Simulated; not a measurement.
**(GaN)1/(ZnO)5 wurtzite (11-20) superlattice on GaN**

A (11-20) superlattice of 1 layers of GaN and 5 of ZnO (both in the wurtzite type), in-plane lattice that of GaN; the cell holds Ga2N2Zn10O10.

Level of theory: PBE (plane waves to 420 eV, PAW). Spin–orbit coupling is left out; PBE gaps are too small against experiment. Its k-point mesh 4×5×3, Fermi–Dirac width 0.01 eV.

The period is 9.93 Å and the in-plane lattice vector comes out as 5.574 Å. The strain of bulk ZnO held on this lattice, in plane and along the normal is -1.87 and -0.95 %, then +1.58 %. The PBE gap of the superlattice over the mesh and listed points off it comes out as 0.87 eV.

```xyz
24
Lattice="5.5739 0.0000 0.0000 0.0000 5.2437 0.0000 0.0000 0.0000 9.9321" Properties=species:S:1:pos:R:3 pbc="T T T"
Ga    -0.0517    -0.0125     0.0000
N     -0.0416     1.8890     0.0000
Ga     3.7676     2.6093     0.0000
N      3.7576     4.5108     0.0000
Zn     2.8291    -0.0463     1.5886
O      2.8287     2.0008     1.5947
Zn     0.8868     2.5755     1.5886
O      0.8872     4.6227     1.5947
Zn    -0.0029     0.0064     3.2983
O      0.0375     2.0050     3.3116
Zn     3.7189     2.6283     3.2983
O      3.6785     4.6268     3.3116
Zn     2.7865     0.0111     4.9660
O      2.8213     2.0105     4.9660
Zn     0.9294     2.6330     4.9660
O      0.8946     4.6324     4.9660
Zn    -0.0029     0.0064     6.6338
O      0.0375     2.0050     6.6205
Zn     3.7189     2.6283     6.6338
O      3.6785     4.6268     6.6205
Zn     2.8291    -0.0463     8.3435
O      2.8287     2.0008     8.3374
Zn     0.8868     2.5755     8.3435
O      0.8872     4.6227     8.3374
```
